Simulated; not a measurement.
Results of PBEsol (PAW) for KNbO₃ (Amm2, No. 38).

Run with plane-wave cutoff 520 eV, 8×8×8 k mesh, Fermi–Dirac smearing 0.01 eV, no spin polarisation, scalar-relativistic PAW data made under PBE.

Cell (relaxed at this level):

```yaml
crystal:
  lattice:
    - [3.96139, 0.00000, 0.00000]
    - [0.00000, 2.84267, 2.85228]
    - [0.00000, -2.84267, 2.85228]
  atoms:
    - { symbol: K, position: [0.50000, 0.51253, 0.51253] }
    - { symbol: Nb, position: [0.00000, 0.99989, 0.99989] }
    - { symbol: O, position: [0.00000, 0.53319, 0.02880] }
    - { symbol: O, position: [0.00000, 0.02880, 0.53319] }
    - { symbol: O, position: [0.50000, 0.03360, 0.03360] }
```

Problem. Estimate the band gap and bulk modulus that the calculation returns.

Solution. 
* **band gap**: 1.97 eV (on the SCF k mesh)
* **bulk modulus**: 129 GPa

Note: the bulk modulus is −V dP/dV from two relaxed cells at ±2 % in volume.

Spin–orbit coupling is not included.

Computed values are for the static lattice.
